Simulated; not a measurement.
The structure below was relaxed with Kohn–Sham DFT with the PBEsol functional, run with PAW and 420 eV plane waves, spin-orbit coupling left out, at pressure 10 GPa.

Space group R-3c, hexagonal axes (No. 167); a = 5.445 Å, b = 5.445 Å, c = 14.098 Å, α = 90.00°, β = 90.00°, γ = 120.00°

```json
[
 {"atom": "In", "site": "12c", "symmetry": "3.", "x": "0.0000", "y": "0.0000", "z": "0.1408"},
 {"atom": "O", "site": "18e", "symmetry": ".2", "x": "0.2947", "y": "0.2947", "z": "0.7500"}
]
```

Question: Write out a cell with all atoms.

Answer: 
```cif
data_In12O18
_chemical_formula_sum 'In12 O18'
_space_group_name_H-M_alt 'P 1'
_space_group_IT_number 1
_cell_length_a 5.44542
_cell_length_b 5.44542
_cell_length_c 14.09753
_cell_angle_alpha 90.000
_cell_angle_beta 90.000
_cell_angle_gamma 120.000
loop_
_space_group_symop_operation_xyz
  'x, y, z'
loop_
_atom_site_label
_atom_site_type_symbol
_atom_site_fract_x
_atom_site_fract_y
_atom_site_fract_z
_atom_site_occupancy
In1 In 0.33333 0.66667 0.30744 1
In2 In 0.00000 0.00000 0.35923 1
In3 In 0.66667 0.33333 0.19256 1
In4 In 0.66667 0.33333 0.47410 1
O1 O 0.62802 0.96136 0.41667 1
O2 O 0.70531 0.70531 0.25000 1
O3 O 0.03864 0.66667 0.41667 1
O4 O 0.29469 0.00000 0.25000 1
O5 O 0.33333 0.37198 0.41667 1
O6 O 0.00000 0.29469 0.25000 1
In5 In 0.00000 0.00000 0.64077 1
In6 In 0.66667 0.33333 0.69256 1
In7 In 0.33333 0.66667 0.52590 1
In8 In 0.33333 0.66667 0.80744 1
O7 O 0.29469 0.29469 0.75000 1
O8 O 0.37198 0.03864 0.58333 1
O9 O 0.70531 0.00000 0.75000 1
O10 O 0.96136 0.33333 0.58333 1
O11 O 0.00000 0.70531 0.75000 1
O12 O 0.66667 0.62802 0.58333 1
In9 In 0.66667 0.33333 0.97410 1
In10 In 0.33333 0.66667 0.02590 1
In11 In 0.00000 0.00000 0.85923 1
In12 In 0.00000 0.00000 0.14077 1
O13 O 0.96136 0.62802 0.08333 1
O14 O 0.03864 0.37198 0.91667 1
O15 O 0.37198 0.33333 0.08333 1
O16 O 0.62802 0.66667 0.91667 1
O17 O 0.66667 0.03864 0.08333 1
O18 O 0.33333 0.96136 0.91667 1
```
This is the conventional cell.

Load acts through the strain it causes; cell and atoms are relaxed under it. No phonon test of stability was made. No other phases were tried under pressure. The cell was made from In2O3 in the corundum structure (space group R-3c, No. 167) by this change: pressure 10 GPa.
